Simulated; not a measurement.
A junction of SrTiO3 and BaTiO3 (cubic perovskite type) with the (001) plane, the lattice of BaTiO3, plain interfaces has a valence offset of -0.11 eV and a conduction offset of -0.11 eV (BaTiO3 less SrTiO3; cell of 4/4 layers).

Plane-wave PAW runs of the program at 420 eV without spin–orbit coupling: superlattices relaxed at PBE give the line-up of the potential, and HSE06 the edges of the strained bulks, on coarser meshes and at the points of PBE's edges. Conduction edges are the lowest valleys, and lattices are PBE's, which mostly lie over measured ones. Materials are held in the type named, stable or not, and perovskites are cubic and untilted by symmetry.

The pair is picked from cases where an offset moves by 0.05 eV or more; larger jumps than 0.2 eV per 1 % of strain, or 0.6 eV, are left out as doubtful line-ups.

How do they change on going to the lattice of SrTiO3, all else kept?

The valence offset moves by +0.09 eV to -0.02 eV, and the conduction offset stays within 0.05 eV, at -0.13 eV.
